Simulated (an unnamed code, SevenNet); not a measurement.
## Equilibrium lattice constant a of Zr2Cu (I4/mmm, No. 139) at several levels of theory

No measured value is used here.

### Question
Put these levels in order of the equilibrium lattice constant a that they give for Zr2Cu (I4/mmm, No. 139), smallest first: PBE (unnamed code), PBEsol (unnamed code), SevenNet-l3i5.

### Answer
PBEsol (3.186 Å), SevenNet-l3i5 (3.217 Å), PBE (3.230 Å)

The unnamed code's density-functional and Hartree–Fock values are scalar-relativistic unless marked +SOC, with PAW data made under PBE.

Machine-learned potentials (SevenNet-l3i5) are trained on DFT data: a solid inside that data is no test of them.
